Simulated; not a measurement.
An armchair WS2 nanoribbon, N = 10, bare edges, off equilibrium:

```yaml
crystal:
  lattice:
    - [25.50000, 0.00000, 0.00000]
    - [0.00000, 14.50000, 0.00000]
    - [0.00000, 0.00000, 5.50792]
  atoms:
    - { symbol: S, position: [0.21941, 0.39264, 0.66667] }
    - { symbol: W, position: [0.21941, 0.50000, 0.33333] }
    - { symbol: S, position: [0.21941, 0.60736, 0.66667] }
    - { symbol: S, position: [0.28176, 0.39264, 0.16667] }
    - { symbol: W, position: [0.28176, 0.50000, 0.83333] }
    - { symbol: S, position: [0.28176, 0.60736, 0.16667] }
    - { symbol: S, position: [0.34412, 0.39264, 0.66667] }
    - { symbol: W, position: [0.34412, 0.50000, 0.33333] }
    - { symbol: S, position: [0.34412, 0.60736, 0.66667] }
    - { symbol: S, position: [0.40647, 0.39264, 0.16667] }
    - { symbol: W, position: [0.40647, 0.50000, 0.83333] }
    - { symbol: S, position: [0.40647, 0.60736, 0.16667] }
    - { symbol: S, position: [0.46882, 0.39264, 0.66667] }
    - { symbol: W, position: [0.46882, 0.50000, 0.33333] }
    - { symbol: S, position: [0.46882, 0.60736, 0.66667] }
    - { symbol: S, position: [0.53118, 0.39264, 0.16667] }
    - { symbol: W, position: [0.53118, 0.50000, 0.83333] }
    - { symbol: S, position: [0.53118, 0.60736, 0.16667] }
    - { symbol: S, position: [0.59353, 0.39264, 0.66667] }
    - { symbol: W, position: [0.59353, 0.50000, 0.33333] }
    - { symbol: S, position: [0.59353, 0.60736, 0.66667] }
    - { symbol: S, position: [0.65588, 0.39264, 0.16667] }
    - { symbol: W, position: [0.65588, 0.50000, 0.83333] }
    - { symbol: S, position: [0.65588, 0.60736, 0.16667] }
    - { symbol: S, position: [0.71824, 0.39264, 0.66667] }
    - { symbol: W, position: [0.71824, 0.50000, 0.33333] }
    - { symbol: S, position: [0.71824, 0.60736, 0.66667] }
    - { symbol: S, position: [0.78059, 0.39264, 0.16667] }
    - { symbol: W, position: [0.78059, 0.50000, 0.83333] }
    - { symbol: S, position: [0.78059, 0.60736, 0.16667] }
```

Level of theory: PBE (plane waves to 420 eV, PAW). Mesh 1×1×6. No spin polarisation, so a magnetic state wasn't tested. Isolated but for its images some 11 Å away. An idealised model, cut from the flat sheet. Values not marked SOC lack spin–orbit coupling. Fermi–Dirac width 0.02 eV.

Question: What forces act on the atoms (eV/Å, in the order given)?

Answer: 
```
atom      Fx      Fy      Fz
----  ------  ------  ------
S1    -0.629   0.466  -1.040
W2     2.292   0.000   1.956
S3    -0.629  -0.466  -1.040
S4    -0.574  -0.098  -0.165
W5    -0.468   0.000   0.625
S6    -0.574   0.098  -0.165
S7     0.065  -0.333  -0.008
W8     0.139   0.000  -0.169
S9     0.065   0.333  -0.008
S10   -0.046  -0.349   0.040
W11    0.057   0.000  -0.104
S12   -0.046   0.349   0.040
S13    0.005  -0.353   0.004
W14   -0.067   0.000   0.030
S15    0.005   0.353   0.004
S16   -0.005  -0.353   0.004
W17    0.067   0.000   0.030
S18   -0.005   0.353   0.004
S19    0.046  -0.349   0.040
W20   -0.057   0.000  -0.104
S21    0.046   0.349   0.040
S22   -0.065  -0.333  -0.008
W23   -0.139   0.000  -0.169
S24   -0.065   0.333  -0.008
S25    0.574  -0.098  -0.165
W26    0.468   0.000   0.625
S27    0.574   0.098  -0.165
S28    0.629   0.466  -1.040
W29   -2.292   0.000   1.956
S30    0.629  -0.466  -1.040
```
